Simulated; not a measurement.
Cost and result by functional for the adsorption energy of F on the 1x1 (110) surface of zinc-blende GaAs (cut with top plane As + Ga), one in a 2x1 cell, started at the site 'top Ga', in the program (plane waves, PAW). Single points on the PBE structure, on one kind of machine; costs are rough ratios of the slab run's core time (references not counted) to the cheapest single point. r2SCAN's cost holds its higher cutoff (500 against 420 eV). Differences are taken against r2SCAN for comparison alone: no measured value is at hand, so the table doesn't rank accuracy. The points keep PBE's geometry, so the relaxation of a polaron and the settling of charge on one site are left out.

Slab: 21 atoms, 8.6 Å thick at the start under the adsorbate (thin: gaps and levels are the slab's own); k 3x4x1, smearing 0.01 eV, dipole-corrected; 8 atoms held, the rest relaxed; held to the start's symmetry, so lower structures may exist; spin-polarised, ending with about 0.8 μB a cell, a value that depends on the mesh; orders that need a larger cell were not tried, no spin-orbit, no U, no dispersion correction. The slab shows no gap over 0.04 eV on its mesh. At the end it is bonded to Ga. In PBE this state lies 0.07 eV over the lowest of the starts that converged ('bridge As-Ga (span 5.0 Å)'). These notes are the PBE run's. r2SCAN: The program's check for a lower electronic state was not made. Adsorption energies are against ½ F2(g). A negative adsorption energy means that the adsorbate is more stable on the surface than in its reference.

| functional | relative cost | adsorption energy (eV) | less r2SCAN (eV) |
|---|---|---|---|
| RPBE | 1 | -2.51 | 0.22 |
| r2SCAN | 2 | -2.73 | 0.00 |
| PBE (the relaxed run's value) | – | -2.60 | 0.13 |

The values span 0.22 eV, while the single points' costs differ by a factor of roughly 2. Differences are of unrounded values.

The program is an electronic-structure code.
